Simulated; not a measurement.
An input (PBE-D3(BJ) (plane waves to 420 eV, PAW, scalar-relativistic without spin-orbit coupling)):

Input:
```yaml
crystal:
  lattice:
    - [3.4046859828, 0, 0]
    - [-1.7023429914, 2.948544553, 0.0215243752]
    - [0, 0.0327664052, 4.4885486555]
  atoms:
    - { symbol: Pb, position: [0, 0, 0] }
    - { symbol: O, position: [0.3333333333, 0.6666666667, 0.2358577262] }
    - { symbol: O, position: [0.6666666667, 0.3333333333, 0.7641422738] }
basis: { ecutwfc: 420, ecutrho_ratio: 4, xc_grid: 2, fft_grid_basis: typed }
kpoints: { mp_grid: { grid: [11, 11, 7] } }
hamiltonian:
  xc: pbe
  dispersion: d3bj
  pseudopotentials: { kind: paw }
scf: { occupations: { method: fermi_dirac, width: 0.05 }, convergence: { dr2_threshold: 0.0000000003 } }
relax: { f_tol: 0.005, max_steps: 50 }
output: { forces: true, stress: true }
checkpoint: { write: state.ck, write_every: 1000 }
```

Which set-up lines will the program print for symmetry, k-points, plane waves at Γ and bands?

Space group C2/m (ITA 12) with 4 operations, k-points 234 of 847, 889 plane waves at Γ, 17 bands.

Each relaxation kept the symmetry of its starting cell; stability was not tested.
